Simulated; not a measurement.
Start from MoS2 (space group P6_3/mmc, No. 194; layered, stacked along the Cartesian z axis).

```
CELL_PARAMETERS angstrom
      3.10900     0.00000     0.00000
     -1.55450     2.69247     0.00000
      0.00000     0.00000    11.70898
ATOMIC_POSITIONS crystal
  Mo 0.66667 0.33333 0.25000
  Mo 0.33333 0.66667 0.75000
  S  0.66667 0.33333 0.88351
  S  0.33333 0.66667 0.38351
  S  0.33333 0.66667 0.11649
  S  0.66667 0.33333 0.61649
```

Cartesian axes are those of the cell as printed.

Computed with DFT with PBEsol-D3(BJ), PAW potentials and a 420 eV plane-wave cutoff, no spin-orbit coupling.

The change: the cell is compressed by 1.20 % along z with no lateral relaxation; the atoms relax in the strained cell.

Q: Predict the stress tensor and what it implies for the stiffness.

A: Stress of the strained cell less that of the base (GPa, compression positive):
```
   0.23    0.00    0.00
   0.00    0.23    0.00
   0.00    0.00    1.31
```

Then −Δσ_ii/ε with ε = -0.0120 gives relaxed-ion elastic constants: C33 ≈ 109 GPa.

Stability against distortions was not tested.
